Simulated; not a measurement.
Take CuCl in the zinc blende structure (space group F-43m, No. 216; a = 5.424 Å) as the base. Axes: x, y, z lie along the cube axes.

(Cell as relaxed with PBE.)

Levels (PAW): PBE (420 eV, scalar-relativistic without spin-orbit coupling); r2SCAN (500 eV, scalar-relativistic without spin-orbit coupling).

Each level relaxes its own structure.

```tsv
base	PBE	r2SCAN
volume per atom	19.95 Å³	19.22 Å³
lattice parameter a	5.424 Å	5.357 Å
band gap	0.53 eV	0.97 eV
```

Now apply this change: a free-standing slab of 7 layers (14 atoms, 2 a layer) is cut normal to [110], with 15 Å of vacuum and the in-plane cell held at bulk. On relaxing, the slab reconstructs strongly at both levels: copper atoms leave their zinc blende sites and come within about 2.6 Å of each other. The values below are for this reconstructed slab, so they show more than the effect of thickness alone.

```csv
quantity,PBE,r2SCAN
band gap,1.05 eV,1.43 eV
"valence-band top at Γ (three highest levels, from the VBM)","0.00, -0.18, -0.38 eV","0.00, -0.18, -0.28 eV"
gap character,direct at Γ,direct at Γ
```

PBE's band gap lies 0.38 eV below r2SCAN's; the two agree on the gap character. Neither level is exact; r2SCAN is the comparison here, not a measurement.

No phonon test of stability was made. No Hubbard U is applied. All final runs are without spin polarisation. k-point labels follow each cell's own Brillouin zone.
